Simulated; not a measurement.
zinc blende CdS, (001) cell, strained to CdSe +2.0% (CdS held in this type, which need not be the stable form; held in plane at the lattice of CdSe strained by +2 %): strain +6.66 and +6.66 % in plane, -10.07 % along the normal after relaxing.

```yaml
crystal:
  lattice:
    - [4.46929, 0.00000, 0.00000]
    - [0.00000, 4.46929, 0.00000]
    - [0.00000, 0.00000, 5.32913]
  atoms:
    - { symbol: Cd, position: [0.00000, 0.00000, 0.00000] }
    - { symbol: S, position: [0.50000, 0.00000, 0.25000] }
    - { symbol: Cd, position: [0.50000, 0.50000, 0.50000] }
    - { symbol: S, position: [0.00000, 0.50000, 0.75000] }
```

Methods: PBE (plane waves to 420 eV, PAW); r2SCAN (plane waves to 500 eV, PAW); PBE with spin-orbit coupling (plane waves to 420 eV, PAW); HSE06 (plane waves to 420 eV, PAW); HSE06 with spin-orbit coupling (plane waves to 420 eV, PAW). Geometries and values that name no level are of the first. Values not marked SOC have no spin–orbit coupling; PBE gaps are too small against experiment. Its k-point mesh 7×7×6, Fermi–Dirac width 0.01 eV. HSE06 ran on meshes of its own (5×5×4, 4×4×3); its edges and gaps are taken over the mesh and over extra points off it, mostly where PBE has its edges.

All levels ran on one geometry.

```csv
level,mesh,gap (eV),valence edge over the mean potential (eV),conduction edge (eV)
PBE,7×7×6,0.71,0.92,1.63
r2SCAN,7×7×6,1.16,0.66,1.82
HSE06,5×5×4,[?],[?],[?]
PBE+SOC,7×7×6,0.71,0.92,1.63
HSE06+SOC,4×4×3,[?],[?],[?]
```

Complete the blanks.


- HSE06, gap (eV): 1.69
- HSE06, valence edge over the mean potential (eV): 0.29
- HSE06, conduction edge (eV): 1.98
- HSE06+SOC, gap (eV): 1.69
- HSE06+SOC, valence edge over the mean potential (eV): 0.30
- HSE06+SOC, conduction edge (eV): 1.99
